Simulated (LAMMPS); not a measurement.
System: a free film of Si (diamond structure), 30 Å thick, normal along [111] of the conventional cell, 1152 atoms, heated at 2.5e+12 K/s.

All values are model results, not measurements: classical MD, pair style tersoff, file SiC_1994.tersoff, run in LAMMPS.

```csv
T (K),potential energy (eV/atom)
506.1,-4.4568
556.7,-4.4502
607.3,-4.4429
657.9,-4.4363
708.5,-4.4294
759.1,-4.4224
809.8,-4.4148
860.4,-4.4087
911.0,-4.4004
961.6,-4.3937
1012,-4.3873
1063,-4.3796
1113,-4.3728
1164,-4.3658
1215,-4.3590
1265,-4.3525
1316,-4.3441
1366,-4.3380
1417,-4.3321
1468,-4.3240
1518,-4.3173
1569,-4.3098
1620,-4.3030
1670,-4.2976
1721,-4.2892
1771,-4.2824
1822,-4.2762
1873,-4.2693
1923,-4.2631
1974,-4.2569
2024,-4.2491
2075,-4.2405
2126,-4.2360
2176,-4.2255
2227,-4.2178
2277,-4.2124
2328,-4.2061
2379,-4.1970
2429,-4.1883
2480,-4.1804
2530,-4.1740
2581,-4.1683
2632,-4.1529
2682,-4.1466
2733,-4.1330
2784,-4.1185
2834,-4.0963
2885,-4.0611
2935,-3.9560
2986,-3.7135
3037,-3.6628
3087,-3.6446
```

Extract the melting temperature on heating, the largest step of potential energy beyond the harmonic rise.

Melting shows as the steepest step of the energy. melting temperature on heating: about 2960 K (steps of 51 K); largest step of potential energy beyond the harmonic rise: 0.24 eV/atom.
